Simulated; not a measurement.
Base system: Bi₂Te₃ in the Bi2Te3 type structure (space group R-3m, No. 166; a = 4.387 Å, c = 30.286 Å (hexagonal axes)).

Structures relaxed with PBE-D3(BJ)/PAW, without spin-orbit coupling.

Base:

Simulated powder pattern, Mo Kα, λ = 0.71073 Å (kinematic, ideal powder, no thermal factors, no anomalous dispersion; the 10 strongest lines at most, above 2 %, up to 2θ = 40°):

```tsv
2θ (°)	I/Imax (%)	hkl
12.68	100	(015)
17.26	42	(1 0 10)
18.65	39	(110)
20.27	8.1	(0 0 15)
22.61	22	(205)
25.51	15	(0 2 10)
27.68	20	(1 1 15)
29.47	21	(125)
31.79	15	(2 1 10)
32.59	7.8	(300)
```

It is then changed as follows: Se replaces 83.3 % of the Te, ordered in a cell of 10 atoms (starting symmetry C2/m) and fully relaxed.

Starting cell:

```xyz
10
Lattice="-4.1804 0.0000 0.0000 0.0000 -7.2406 0.0000 2.0902 1.2068 9.6196" Properties=species:S:1:pos:R:3 pbc="T T T"
Bi    -2.0902    -1.2068     1.9281
Bi     0.0000    -4.8271     1.9281
Bi    -2.0902    -1.2068     7.6914
Bi     0.0000    -4.8271     7.6914
Se     0.0000     0.0000     0.0000
Te    -2.0902    -3.6203     0.0000
Se     0.0000     0.0000     6.0414
Se    -2.0902    -3.6203     6.0414
Se     0.0000    -2.4135     3.5781
Se    -2.0902    -6.0339     3.5781
```

After the change:

Simulated powder pattern, Mo Kα, λ = 0.71073 Å (kinematic, ideal powder, no thermal factors, no anomalous dispersion; the 10 strongest lines at most, above 2 %, up to 2θ = 40°):

| 2θ (°) | I/Imax (%) | hkl |
|---|---|---|
| 8.50 | 15 | (400) |
| 13.30 | 100 | (4 0 -2) |
| 18.14 | 28 | (7 1 -1) |
| 18.16 | 14 | (602) |
| 19.54 | 38 | (020) |
| 21.35 | 17 | (10 0 0) |
| 23.71 | 15 | (4 2 -2) |
| 26.79 | 16 | (8 0 -4) |
| 29.10 | 13 | (11 1 -3) |
| 30.92 | 13 | (5 1 -5) |

The indices refer to each structure's own conventional cell; one index is shown for lines that coincide. The space group is now C2/m (No. 12).

Each cell is one ordered arrangement of few atoms, which overstates ordering effects compared with a random alloy. No phonon test of stability was made.
